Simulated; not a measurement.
# Step by step: formation energy of Pd_Mo in Mo (bcc, Im-3m)

Subject: the formation energy of Pd_Mo in Mo (bcc, Im-3m). Reaction: 63 Mo (bcc) + Pd (fcc) → cell A.

A: a supercell of 64 sites of Mo (bcc, Im-3m) with Pd on a Mo site (8 Mo at 2.78 Å); spin state with PBE: run without spin.

Setting: static, neutral cells (PAW) whose structures rest at the PBE level. The program runs with its default PAW set. Other levels take these structures. The lattices are those relaxed with PBE, so at other levels the solids can be strained, which adds to the spread. Larger cells are relaxed from a start prepared with the learned potential CHGNet, on a coarser mesh till forces fall under 0.03 eV/Å, which some starts already meet. A dispersion term (D3(BJ), or D4 for r2SCAN) was computed beside these levels and is taken off wherever the name lacks it. Mesh and cell size may move defect energies by 0.1 eV or more. Cell A has symmetry Im-3m within 0.02 Å and got no random move, so less symmetric positions, which may lie lower, weren't tried.

Total energies of the cells in eV, at zero smearing width. They compare only within one column; the weights balance every element.

```tsv
cell	atoms	weight	r2SCAN	r2SCAN+D4
A: Mo:Pd_Mo	64	+1	-319943.53856	-319956.14936
Mo (bcc)	64	−63/64	-317926.40025	-317939.04921
Pd (fcc)	1	−1	-6985.73350	-6985.89668
```

r2SCAN: (-319943.53856) − 63/64 × (-317926.40025) − (-6985.73350) = 0.995 eV.

r2SCAN+D4: (-319956.14936) − 63/64 × (-317939.04921) − (-6985.89668) = 0.999 eV.

What follows from the r2SCAN value: With the reservoirs of the reaction as written, and without entropy terms or charged states, the share of sites that hold the defect in equilibrium is exp(−1.00 eV/k_BT) = 9.1×10^-6 at 1000 K.
